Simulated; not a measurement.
**Surface energy of the WC(0001) slab, the mean of its two faces, with the listed reservoirs for the atoms in excess: levels of theory**

Subject: the surface energy of the WC(0001) slab, the mean of its two faces, with the listed reservoirs for the atoms in excess. Reaction: W (bcc) + 4 WC (P-6m2) → cell A.

A: a slab of WC (P-6m2) cut along (0001), 9 atoms, hexagonal cell of 2.92 Å (7.4 Å²), symmetry P-6m2, 11.3 Å thick under 16 Å of vacuum, in-plane vectors held at the crystal's; planes from bottom to top: W | C | W | C | W | C | W | C | W; all atoms within 0.5 Å of the crystal's sites, so no reconstruction; spin state with PBE: run without spin.

The program with PAW potentials; structures come from PBE relaxations, nuclei static, no net charge. The program runs with its default PAW set. Other levels take these structures. The lattices are those relaxed with PBE, so at other levels the solids can be strained, which adds to the spread. A dispersion term (D3(BJ), or D4 for r2SCAN) was computed beside these levels and is taken off wherever the name lacks it. Spin-orbit coupling is left out.

```csv
Level,value (J/m²)
PBE,3.35
PBE+D3(BJ),[?]
LDA,[?]
PBEsol,3.70
RPBE,3.14
r2SCAN+D4,3.89
```

Some entries are withheld; supply them.


- PBE+D3(BJ), value (J/m²): 4.16
- LDA, value (J/m²): 3.85

The levels span 1.02 J/m², from RPBE (3.14) to PBE+D3(BJ) (4.16).

Rough cost of one single point on cell A, against PBEsol's on the same shared machine and with each level's own mesh and cutoff: r2SCAN about 2 times.
